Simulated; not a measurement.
**A computed series for AgCl: response to strain**

Start from AgCl in the rock salt structure (space group Fm-3m, No. 225; a = 5.611 Å). Axes: x, y, z lie along the cube axes.

Strains are applied to the cell and any free atomic positions relax; under biaxial strain the out-of-plane vector relaxes too.

Method: PBE, PAW, 420 eV (scalar-relativistic without spin-orbit coupling).

Notes on the quantities. energy relative to the base: free energy F; in-plane stress: mean in-plane stress (compression positive).

```tsv
case	energy relative to the base	in-plane stress	band gap
base	0 meV/atom	–	0.92 eV
biaxial strain −2.50 %, plane normal [111], relaxed out of plane	+2.7 meV/atom	+0.8 GPa	0.86 eV
biaxial strain −2.08 %, plane normal [111], relaxed out of plane	+1.9 meV/atom	+0.7 GPa	0.87 eV
biaxial strain −1.67 %, plane normal [111], relaxed out of plane	+1.2 meV/atom	+0.5 GPa	0.88 eV
biaxial strain −0.83 %, plane normal [111], relaxed out of plane	+0.3 meV/atom	+0.3 GPa	0.90 eV
biaxial strain −0.42 %, plane normal [111], relaxed out of plane	+0.1 meV/atom	+0.1 GPa	0.91 eV
biaxial strain +0.83 %, plane normal [111], relaxed out of plane	+0.3 meV/atom	-0.3 GPa	0.91 eV
biaxial strain +1.25 %, plane normal [111], relaxed out of plane	+0.7 meV/atom	-0.4 GPa	0.90 eV
biaxial strain +1.67 %, plane normal [111], relaxed out of plane	+1.2 meV/atom	-0.5 GPa	0.89 eV
biaxial strain +2.08 %, plane normal [111], relaxed out of plane	+1.9 meV/atom	-0.7 GPa	0.89 eV
```

No phonon test of stability was made.
